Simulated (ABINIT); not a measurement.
ABINIT run on BaS₃ (P-42_1m, 8 atoms in the cell): self-consistent single point.

Method of the run: LDA (PW92), norm-conserving pseudopotentials (PseudoDojo nc-sr-04 LDA standard) (plane waves; ABINIT).

```
CELL_PARAMETERS angstrom
      7.09656     0.00000     0.00000
      0.00000     7.09656     0.00000
      0.00000     0.00000     4.30370
ATOMIC_POSITIONS crystal
  Ba 0.50000 0.50000 0.00000
  Ba 0.00000 0.00000 0.00000
  S  0.67788 0.82212 0.47519
  S  0.82212 0.32212 0.52481
  S  0.32212 0.17788 0.47519
  S  0.17788 0.67788 0.52481
  S  0.50000 0.00000 0.21151
  S  0.00000 0.50000 0.78849
```

Reference input (self-consistent single point, DFT, PBEsol, plane waves, norm-conserving pseudopotentials (PseudoDojo nc-sr-04 PBEsol standard)): pseudos = [Ba.upf, S.upf]; ecut = 28 Ha; occopt = 1; ngkpt = 3 3 5; nshiftk = 1; shiftk = 0 0 0; potentials = PseudoDojo nc-sr-04 PBEsol standard; nband = 31; kptopt = 1; nstep = 50; tolvrs = 1e-11; diemac = 4. This run's input differs from it in these lines:

```diff
@@ -1,2 +1,2 @@
-# BaS3, PseudoDojo nc-sr-04 PBEsol standard
+# BaS3, PseudoDojo nc-sr-04 LDA standard
 pp_dirpath "./"
```

Its files differ too (potentials: PseudoDojo nc-sr-04 PBEsol standard → PseudoDojo nc-sr-04 LDA standard).

Output, abridged:

```
--- !BeginCycle
solver: {iscf: 7, nstep: 50, nline: 4, wfoptalg: 0, }
tolerances: {tolvrs: 1.00E-11, }
...

     iter   Etot(hartree)      deltaE(h)  residm     vres2
 ETOT  1  -122.73410795984    -1.227E+02 3.150E-02 1.672E+02
 ETOT  2  -122.79470875707    -6.060E-02 4.863E-03 1.257E+02
 ETOT  3  -122.82580695644    -3.110E-02 1.309E-03 2.525E+00
 ETOT  4  -122.82633093624    -5.240E-04 7.134E-04 5.338E-02
 ETOT  5  -122.82635719074    -2.625E-05 5.561E-04 1.619E-02
   [... 10 lines left out ...]
 ETOT 16  -122.82636440861     2.842E-13 4.754E-05 5.119E-10
 ETOT 17  -122.82636440861     1.094E-12 4.756E-05 4.482E-11
 ETOT 18  -122.82636440861    -1.648E-12 3.569E-05 3.667E-11
 ETOT 19  -122.82636440861     1.464E-12 3.526E-05 4.946E-13
 At SCF step   19       vres2   =  4.95E-13 < tolvrs=  1.00E-11 =>converged.

 Cartesian components of stress tensor (hartree/bohr^3)
  sigma(1 1)=  2.06453129E-04  sigma(3 2)=  0.00000000E+00
  sigma(2 2)=  2.06453129E-04  sigma(3 1)=  0.00000000E+00
  sigma(3 3)=  2.06080161E-04  sigma(2 1)=  0.00000000E+00

 ----iterations are completed or convergence reached----

 reduced coordinates (array xred) for    8 atoms
       0.500000001093      0.500000001093      0.000000000000
       0.000000001093      0.000000001093      0.000000000000
       0.677880000780      0.822120001405      0.475189999898
       0.822120001405      0.322120001405      0.524810000102
       0.322120001405      0.177880000780      0.475189999898
       0.177880000780      0.677880000780      0.524810000102
   [... lines left out ...]
 Fermi (or HOMO) energy (hartree) =   0.15142   Average Vxc (hartree)=  -0.34647
 Fermi (or HOMO) energy (eV) =   4.12043   Average Vxc (eV)=  -9.42786
   [... lines left out ...]
total_energy        : -1.22826364408607E+02
total_energy_eV     : -3.34227535005084E+03
band_energy         : -9.20298219008970E+00
...

-Cartesian components of stress tensor (GPa)         [Pressure= -6.0704E+00 GPa]
- sigma(1 1)=  6.07405975E+00  sigma(3 2)=  0.00000000E+00
- sigma(2 2)=  6.07405975E+00  sigma(3 1)=  0.00000000E+00
- sigma(3 3)=  6.06308664E+00  sigma(2 1)=  0.00000000E+00

 Calculation completed.
```

The run converged in 19 iterations. Against the reference run the pressure goes from -4.59 to -6.07 GPa, the largest force goes from 0.385 to 0.451 eV/Å and the gap on the mesh goes from 1.307 to 1.243 eV.

The starting cell comes from a database of computed structures (which also holds hypothetical and non-ambient phases and stackings), without a prior relaxation at this level. Its lattice was rescaled by a random factor within 2.5 % of one. With a pressure of about -6 GPa the cell is away from its equilibrium volume at this level.

Cost on one core of a shared machine: roughly 3 min.
